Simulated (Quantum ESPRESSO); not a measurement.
## Several settings converged on VIr₃ (P4mm, 4 atoms in the cell)

```yaml
crystal:
  lattice:
    - [3.79774, 0.00000, 0.00000]
    - [0.00000, 3.79774, 0.00000]
    - [0.00000, 0.00000, 3.79774]
  atoms:
    - { symbol: V, position: [0.00000, 0.00000, 0.01317] }
    - { symbol: Ir, position: [0.50000, 0.50000, 0.00000] }
    - { symbol: Ir, position: [0.00000, 0.50000, 0.50000] }
    - { symbol: Ir, position: [0.50000, 0.00000, 0.50000] }
```

Base method: LDA (PZ), GBRV 1.5 ultrasoft (LDA) pseudopotentials (plane waves; Quantum ESPRESSO).

Base settings: ecutwfc = 50 Ry; ecutrho = 400 Ry; occupations = smearing; smearing = gauss; degauss = 0.0073499 Ry; potentials = {V: v_lda_v1.4.uspp.F.UPF, Ir: ir_lda_v1.2.uspp.F.UPF}; K_POINTS = automatic 3 3 3 0 0 0; conv_thr = 1e-10 Ry.

The count of work is k-points × plane waves × bands × iterations; it is no time. Core times come from one kind of shared machine, to one figure; runs under 30 s give none.

**The wavefunction cutoff, with the base's potentials**

Moved along: ecutrho.

The second cell is the first with its lattice scaled by 0.98.

The mesh stays at the base's, so the ladder's end is converged at best in this setting alone.

Only quantities that move along the ladder and can be compared are tabulated.

| ecutwfc | free energy less the last step's (meV/atom) | energy of the compressed cell less the first (meV/atom) | pressure (GPa) | largest difference of a force vector from the last step's (eV/Å) | count of work / last | core time / last (rough) |
|---|---|---|---|---|---|---|
| 22 Ry | 1146.41 | 8.61 | -87.98 | 0.075 | 0.084 | – |
| 35 Ry | 70.04 | 29.15 | -8.03 | 0.002 | 0.22 | – |
| 42 Ry | 37.95 | 28.65 | -6.14 | 0.000 | 0.28 | 0.3 |
| 75 Ry | 9.95 | 28.83 | -5.76 | 0.001 | 0.64 | 0.7 |
| 100 Ry | 0.00 | 28.79 | -5.75 | 0.000 | 1.0 | 1 |

Coarsest ecutwfc that holds the pressure within 0.2 GPa of the last step, with all finer ones: 75 Ry; the step before is off by 0.39 GPa.

Coarsest ecutwfc that holds the free energy within 5 meV/atom: not settled: the last two steps still differ by 9.9 meV/atom, over half the tolerance, so the ladder does not show it.

Coarsest ecutwfc that holds the forces within 0.005 eV/Å of the last step, with all finer ones: 35 Ry, at 0.22 of the last step's count of work; the step before is off by 0.075 eV/Å.

At the lowest cutoff the pressure lies 82.2 GPa under the last step's, the usual sign of Pulay stress in an incomplete plane-wave basis.

**The density cutoff**

The second cell is the first with its lattice scaled by 0.98.

The mesh stays at the base's, so the ladder's end is converged at best in this setting alone.

Only quantities that move along the ladder and can be compared are tabulated.

```csv
ecutrho,free energy less the last step's (meV/atom),energy of the compressed cell less the first (meV/atom),pressure (GPa)
100 Ry,-1.41,29.16,-5.86
150 Ry,-0.01,28.88,-6.06
200 Ry,-0.05,28.85,-6.05
250 Ry,-0.03,28.85,-6.05
300 Ry,-0.02,28.82,-6.06
400 Ry,0.00,28.82,-6.06
500 Ry,-0.03,28.86,-6.05
600 Ry,-0.01,28.84,-6.05
800 Ry,0.00,28.83,-6.05
```

Coarsest ecutrho that holds the free energy within 0.5 meV/atom of the last step, with all finer ones: 150 Ry; the step before is off by 1.4 meV/atom.

Coarsest ecutrho that holds the energy of the compressed cell less the first within 0.2 meV/atom of the last step, with all finer ones: 150 Ry; the step before is off by 0.33 meV/atom.

Coarsest ecutrho that holds the pressure within 0.05 GPa of the last step, with all finer ones: 150 Ry; the step before is off by 0.19 GPa.

The energy difference between the two cells stays within 1 meV/atom of the last step's from 100 Ry on, the total only from 150 Ry on: much of the error is common to both cells and cancels.

On the base run: the starting cell comes from a database of computed structures (which also holds hypothetical and non-ambient phases and stackings), without a prior relaxation at this level. Its lattice was rescaled by up to half a per cent. One atom was moved a little off its site on purpose. Spin polarisation is off. In the base run, with a pressure of about -6 GPa the cell is away from its equilibrium volume at this level. Without a gap this mesh is coarse (it stands for a supercell whose shortest vector is 11 Å).
